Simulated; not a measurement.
HfS2 (P-3m1), the program with PBE+D3BJ with spin-orbit coupling, rigid bands. Condition of this run: functional PBE, cell relaxed with it. Band gap 0.84 eV, N_c = 7.26e19 cm⁻³ and N_v = 5.25e19 cm⁻³ at 300 K, conductivity masses along y (a = (3.61, 0.00, 0.00) Å; b = (-1.80, 3.12, 0.00) Å; c = (0.00, 0.00, 5.77) Å) of 0.445 mₑ (electrons) and 2.66 mₑ (holes). Take k_BT = 0.02585 eV.

**Question.** What thermal injection velocity √(2k_BT/πm) limits a ballistic channel along the direction named?

**Answer.** 8.07e6 cm/s for electrons and 3.30e6 cm/s for holes, a ratio of √(m_h/m_e) = 2.44, for dilute carriers.

**Question.** A film of it is 8 nm thick, with its normal along the direction named. Estimate the confinement energies in an infinite well.

**Answer.** ħ²π²/(2m t²) = 0.376 eV·nm²/(m/mₑ × t²) gives 13.2 meV for electrons and 2.21 meV for holes, so the gap would widen to about 0.86 eV. Finite barriers and nonparabolic bands lower this, and with several valleys or bands the heaviest mass along the normal sets the lowest level, not this average.

**Question.** Find the intrinsic carrier density and the intrinsic Fermi level.

**Answer.** n_i = √(N_c N_v) exp(−E_g/2k_BT) = 6.17e19 × exp(−16.25) = 5.4e12 cm⁻³. The level lies (k_BT/2) ln(N_v/N_c) = -4 meV from mid-gap (positive towards the conduction band). Each 0.1 eV added to the gap lowers n_i by a factor of 6.9.

Rigid bands with the computed gap; masses take one relaxation time for all states. Geometry: cell and atoms relaxed with PBE+D3(BJ).

Computed structure with no diffraction record at hand here (it may be known, metastable or hypothetical): HfS2 (P-3m1).
